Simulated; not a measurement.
Band offset of GaP/GaAs (001) on GaAs by the potential line-up, from a (001) superlattice of 4 double layers of GaP and 10 of GaAs (both in the zinc blende type), in-plane lattice that of GaAs; the cell holds Ga14P4As10. Offsets are the edge of GaAs less that of GaP.

Values marked by level come from PBE (plane waves to 420 eV, PAW); HSE06 (plane waves to 420 eV, PAW). Geometries and values that name no level are of the first. Spin–orbit coupling is left out; PBE gaps are too small against experiment. Its k-point mesh 8×8×1, Fermi–Dirac width 0.01 eV. HSE06 ran on meshes of its own (5×5×4); its edges and gaps are taken over the mesh and over extra points off it, mostly where PBE has its edges.

```json
[
 {"quantity (eV)": "valence edge over the bulk's mean potential (HSE06)", "GaP": "2.800", "GaAs": "1.198"},
 {"quantity (eV)": "conduction edge over the same (HSE06)", "GaP": "4.474", "GaAs": "2.193"}
]
```

The bulk edges of GaP are those of GaP stretched in plane to the lattice of GaAs and relaxed along [001], so its gap is not that of unstrained GaP.

In the superlattice the mean electrostatic potential energy in GaAs lies +1.725 eV against that in GaP (PBE).

### Question
Work out the offsets and the type of alignment.

### Answer
Valence: 1.198 − (2.800) + (+1.725) = +0.12 eV. Conduction: 2.193 − (4.474) + (+1.725) = -0.56 eV. The junction is type I (straddling).
